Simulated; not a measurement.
Given:

End structure of monolayer 1T HfS2 under +2 % biaxial strain:

```yaml
crystal:
  lattice:
    - [3.72460, 0.00000, 0.00000]
    - [-1.86230, 3.22560, 0.00000]
    - [0.00000, 0.00000, 22.00000]
  atoms:
    - { symbol: Hf, position: [0.00000, 0.00000, 0.50000] }
    - { symbol: S, position: [0.33333, 0.66667, 0.56422] }
    - { symbol: S, position: [0.66667, 0.33333, 0.43579] }
```

Slab: 3 atoms; k 12x12x1, smearing 0.025 eV, dipole-corrected; all atoms relaxed; start symmetry kept, larger cells not searched; no spin, no spin-orbit, no U.

Task: What is the computed highest filled level below the top vacuum level (PBE)?

Result: 6.54 eV

Task: What gap of the slab on its k-mesh does PBE give?

Result: 1.53 eV
